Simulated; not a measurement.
**By hand: surface energy of the Si(110) slab with 4 H, the mean of its two faces, with the listed reservoirs for the atoms in excess**

Subject: the surface energy of the Si(110) slab with 4 H, the mean of its two faces, with the listed reservoirs for the atoms in excess. Reaction: 12 Si (diamond) + 2 H2 (gas) → cell A.

A: a slab of Si (diamond, Fd-3m) cut along (110), 16 atoms, rectangular cell of 3.87 × 5.47 Å (21.2 Å²), symmetry Pmna within 0.02 Å, 12.1 Å thick under 16 Å of vacuum, in-plane vectors held at the crystal's; planes from bottom to top: H2 | Si2 × 6 | H2; added, foreign or displaced atoms, above the top plane and below the bottom plane: four times H bound to 1 Si at 1.50 Å; spin state with PBE: run without spin.

The program with PAW potentials; structures come from PBE relaxations, nuclei static, no net charge. The program runs with its PAW set soft_1. Other levels take these structures. The lattices are those relaxed with PBE, so at other levels the solids can be strained, which adds to the spread. Larger cells are relaxed on a coarser mesh till forces fall under 0.03 eV/Å, which some starts already meet. A dispersion term (D3(BJ), or D4 for r2SCAN) was computed beside these levels and is taken off wherever the name lacks it. Space groups of crystals are read within 0.01 Å. Cell A has symmetry Pmna within 0.02 Å and got no random move, so less symmetric positions, which may lie lower, weren't tried.

Total energies of the cells in eV, at zero smearing width. They compare only within one column; the weights balance every element.

| cell | atoms | weight | r2SCAN | PBEsol |
|---|---|---|---|---|
| A: Si(110) slab with 4 H | 16 | +1 | -7732.15664 | -7519.85611 |
| Si (diamond) | 2 | −6 | -1278.12618 | -1242.97898 |
| H2 (gas) | 2 | −2 | -31.88931 | -31.21739 |

r2SCAN: (-7732.15664) − 6 × (-1278.12618) − 2 × (-31.88931) = 0.3790 eV; dividing by 2 × 21.155 Å² and converting at 16.022 J/m² per eV/Å² gives 0.14 J/m².

PBEsol: (-7519.85611) − 6 × (-1242.97898) − 2 × (-31.21739) = 0.4526 eV; dividing by 2 × 21.155 Å² and converting at 16.022 J/m² per eV/Å² gives 0.17 J/m².
